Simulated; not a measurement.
## Convergence study of the k-point mesh for a (001) slab of MoIr (cut from a parent of space group no. 51; 8 atoms in the cell)

```yaml
crystal:
  lattice:
    - [4.45923, 0.00000, 0.00000]
    - [0.00000, 2.76921, 0.00000]
    - [0.00000, 0.00000, 22.01811]
  atoms:
    - { symbol: Mo, position: [0.25000, 0.00000, 0.46247] }
    - { symbol: Mo, position: [0.75000, 0.00000, 0.31792] }
    - { symbol: Ir, position: [0.25000, 0.50000, 0.35157] }
    - { symbol: Ir, position: [0.75000, 0.50000, 0.42882] }
    - { symbol: Mo, position: [0.25000, 0.00000, 0.68208] }
    - { symbol: Mo, position: [0.75000, 0.00000, 0.53753] }
    - { symbol: Ir, position: [0.25000, 0.50000, 0.57119] }
    - { symbol: Ir, position: [0.75000, 0.50000, 0.64843] }
```

Computed with PBEsol, default PAW files made with PBE (plane waves).

Base settings: basis.ecutwfc = 420 eV; kpoints.mp_grid.grid = 4 7 1; hamiltonian.xc = pbesol; hamiltonian.pseudopotentials = {kind: paw} (the program's default PAW files); scf.occupations.method = fermi_dirac; scf.occupations.width = 0.1 eV.

Only quantities that move along the ladder and can be compared are tabulated.

The count of work is k-points × plane waves × bands × iterations; it is no time. Core times come from one kind of shared machine, to one figure; runs under 30 s give none.

The starting cell comes from a database of computed structures (which also holds hypothetical and non-ambient phases and stackings), without a prior relaxation at this level. The slab is cut from that crystal, and its faces are unrelaxed. Its lattice was rescaled by up to half a per cent. Spin polarisation is off. In the base run, forces exceed 1 eV/Å. Without a gap this mesh is coarse (it stands for a supercell whose shortest in-plane vector is 18 Å).

```tsv
kpoints.mp_grid.grid	free energy less the last step's (meV/atom)	largest difference of a force vector from the last step's (eV/Å)	count of work / last	core time / last (rough)
2 2 1	98.81	1.306	0.028	–
2 3 1	19.00	1.084	0.025	–
2 4 1	-45.21	0.465	0.042	–
3 4 1	-17.65	0.259	0.037	–
3 5 1	-2.66	0.259	0.033	–
4 6 1	-3.58	0.044	0.075	–
4 7 1	-9.89	0.040	0.075	–
5 7 1	-4.85	0.075	0.075	–
6 9 1	3.64	0.026	0.12	–
6 10 1	3.33	0.074	0.15	–
8 12 1	0.21	0.009	0.22	0.2
9 14 1	-0.23	0.006	0.25	0.3
10 16 1	-0.04	0.011	0.34	0.3
12 19 1	0.14	0.002	0.44	0.5
14 22 1	0.07	0.004	0.60	0.6
16 26 1	0.03	0.001	0.79	0.8
19 30 1	0.00	0.000	1.0	1
```

Coarsest kpoints.mp_grid.grid that holds the forces within 0.005 eV/Å of the last step, with all finer ones: 12 19 1, at 0.44 of the last step's count of work; the step before is off by 0.011 eV/Å.

Coarsest kpoints.mp_grid.grid that holds the free energy within 2 meV/atom of the last step, with all finer ones: 8 12 1, at 0.22 of the last step's count of work and about 0.2 of the last step's time; the step before is off by 3.3 meV/atom.

Two neighbours can agree and both be off: 6 9 1 and 6 10 1 differ by 0.31 meV/atom in the free energy, yet lie about 3.3 meV/atom from the last step.

Keys are those of the program.
